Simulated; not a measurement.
Troubleshooting the program: a failed run on a (001) slab of ZnCu2SnSe4 (cut from a parent of space group no. 82; 16 atoms in the cell). The aim is a self-consistent single point with DFT, PBE, plane waves, PAW files.

Input:

Input:
```yaml
crystal:
  lattice:
    - [5.684701, 0.000000, 0.000000]
    - [0.000000, 5.684701, 0.000000]
    - [0.000000, 0.000000, 21.987600]
  atoms:
    - { symbol: Zn, position_ang: [0.000000, 2.842350, 7.377807] }
    - { symbol: Zn, position_ang: [2.842350, 0.000000, 13.117604] }
    - { symbol: Cu, position_ang: [2.842350, 0.000000, 7.377807] }
    - { symbol: Cu, position_ang: [0.000000, 0.000000, 15.987602] }
    - { symbol: Cu, position_ang: [0.000000, 2.842350, 13.117604] }
    - { symbol: Cu, position_ang: [2.842350, 2.842350, 10.247695] }
    - { symbol: Sn, position_ang: [2.842350, 2.842350, 15.987602] }
    - { symbol: Sn, position_ang: [0.000000, 0.000000, 10.247695] }
    - { symbol: Se, position_ang: [1.515030, 1.476487, 8.755594] }
    - { symbol: Se, position_ang: [4.318838, 1.327321, 5.999998] }
    - { symbol: Se, position_ang: [4.169671, 4.208214, 8.755594] }
    - { symbol: Se, position_ang: [1.365863, 4.357380, 5.999998] }
    - { symbol: Se, position_ang: [4.357380, 4.318838, 14.495391] }
    - { symbol: Se, position_ang: [1.476487, 4.169671, 11.739905] }
    - { symbol: Se, position_ang: [1.327321, 1.365863, 14.495391] }
    - { symbol: Se, position_ang: [4.208214, 1.515030, 11.739905] }
basis:
  ecutwfc: 30
kpoints:
  mp_grid:
    grid: [4, 4, 1]
hamiltonian:
  xc: pbe
  pseudopotentials:
    paw: { folder: ./paw }
    kind: paw
scf:
  occupations:
    method: cold
    width: 0.136 eV
output:
  forces: true
  eigenvalues: true
  stress: true
```

Log, with long lists cut:

```
SCF iter   1: F=—  HF=-78636.469781 eV  |F-HF|=—  |Δ(HF+E_count)|=         —  Δρ=1.76e0  dr2=4.29e4  ethr=3.10e-3  ⟨swp⟩=1.0  Hψ=2633  notcnv=0
all-band conjugate gradients solve this SCF's bands
preconditioner: auto → LDOS
SCF iter   2: F=—  HF=-59221.770535 eV  |F-HF|=—  |Δ(HF+E_count)|=    1.94e4  S|Δr|=    0.00e0  Δρ=2.79e-1  dr2=3.56e3  ethr=3.10e-3  ⟨swp⟩=14.9  Hψ=13153  notcnv=0  defer=136
   [... lines left out ...]
SCF iter  11: F=—  HF=-57885.094556 eV  |F-HF|=—  |Δ(HF+E_count)|=   1.14e-5  S|Δr|=    0.00e0  Δρ=1.18e-5  dr2=5.35e-6  ethr=1.63e-8  ⟨swp⟩=3.0  Hψ=1900  notcnv=0  defer=175
SCF iter  12: F=—  HF=-57885.094555 eV  |F-HF|=—  |Δ(HF+E_count)|=   1.02e-6  S|Δr|=    0.00e0  Δρ=3.31e-6  dr2=3.55e-7  ethr=2.09e-9  ⟨swp⟩=4.2  Hψ=2896  notcnv=0  defer=175
SCF iter  13: F=-57885.094555 eV  HF=-57885.094555 eV  |F-HF|=1.05e-8  |Δ(HF+E_count)|=   6.78e-8  S|Δr|=    0.00e0  Δρ=7.42e-7  dr2=1.31e-8  ethr=3.91e-11  ⟨swp⟩=22.4  Hψ=11073  notcnv=0
Error: refused after 13 iterations: one_centre_occupation = 3.22e0 (threshold 2.00e0); read on the Zn atom at site 1 (counted from 0), in its partial waves of l = 0. The loop had accepted its state. The figure is how many electrons the atom's PAW partial-wave expansion lays in one spin orbital inside its sphere. Of a state that the partial waves describe, at an atom whose sphere does not reach far into another's, it is at most what a level can hold: about one, and more with the corrected tetrahedra; the threshold leaves room over one. Most likely the run has filled a ghost state, a level that the dataset's projectors bind and the atom lacks (a dataset that is sound under one [...]
```

### Question
What caused this, and what should be changed?

### Answer
The fault is this: a cutoff meant in Ry typed as a bare number, read as eV. A bare number is read in the key's own unit, and eV, Ry (13.6 eV) and Ha (27.2 eV) lie far apart, so the setting ends up far from the one that was meant. To fix it, convert the value to the unit that the key expects. The run ended without a result after 13 iterations.

An input that runs soundly differs in these lines (not the only fix; some lines may just follow from the change or write a value another way):
```diff
-basis:
-  ecutwfc: 30
```

With that input, the run converged in 20 iterations: free energy E − TS (on the zero of these files) -88941.7754 eV; Fermi level (on the code's own zero) 1.95 eV; pressure averaged over the cell with its vacuum 0.21 GPa; largest force (vector length) 1.121 eV/Å (DFT, PBE, plane waves, PAW files).

On the sound input: the starting cell comes from a database of computed structures (which also holds hypothetical and non-ambient phases and stackings), without a prior relaxation at this level. The slab is cut from that crystal, and its faces are unrelaxed. Its lattice was rescaled in the plane by a random factor within 2.5 % of one. Spin polarisation is off. The two faces of this cut differ, and no dipole correction was used. Forces in this geometry exceed 1 eV/Å.
